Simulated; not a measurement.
Input:

```xyz
3
Lattice="3.5960 0.0000 0.0000 -1.7980 3.0987 0.0000 0.0000 0.0000 5.5401" Properties=species:S:1:pos:R:3 pbc="T T T"
Zr     0.0000     0.0000     0.0000
S      0.0000     2.0681     1.4625
S      1.7980     1.0306     4.0776
```

No spin polarisation.

The values are results of PBEsol-D3(BJ), no spin-orbit coupling, not measurements. k-mesh 11×11×6 (Γ-centred); smearing 0.05 eV (Fermi–Dirac).

### Question
Predict the space group, gap character and hole mass.

### Answer
- Space group: C2/m (No. 12)
- Gap character: indirect, Γ → L₂
- Hole mass: 2.2 mₑ along x, 2.3 mₑ along y, 0.18 mₑ along z (at Γ)

The cells carry an imposed strain or load. Effective masses come from finite differences of ±0.01 Å⁻¹. Stability against distortions was not tested. The cell was made from ZrS$_{2}$ in the CdI2 type structure (space group P-3m1, No. 164; layered, stacked along the Cartesian z axis) by this change: uniaxial strain ε_xx = +0.50 %.
